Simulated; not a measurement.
How the bulk modulus B0 of BaTiO3 (Amm2, No. 38; start COD 9014492; the formula has other measured phases) moves with the method

No measured value is used here.

Problem. Put these levels in order of the bulk modulus B0 that they give for BaTiO3 (Amm2, No. 38; start COD 9014492; the formula has other measured phases), smallest first: LDA, PBEsol, r²SCAN.

Solution. r²SCAN (112 GPa), PBEsol (122 GPa), LDA (148 GPa)

Unless a cell is named, each level is at its own relaxed cell (LDA 12.27, PBEsol 12.69, r²SCAN 13.02 Å³/atom).

PBEsol, r²SCAN, LDA: the bulk modulus is −V dP/dV from two relaxed cells at ±2 % in volume. PBEsol, r²SCAN, LDA: the relaxation could not lower the start's symmetry, so the cell can be a saddle point above a distorted one. Each level is taken at its own relaxed cell. Cutoffs differ between the levels. The program's density-functional and Hartree–Fock values are scalar-relativistic unless marked +SOC, with PAW data made under PBE.
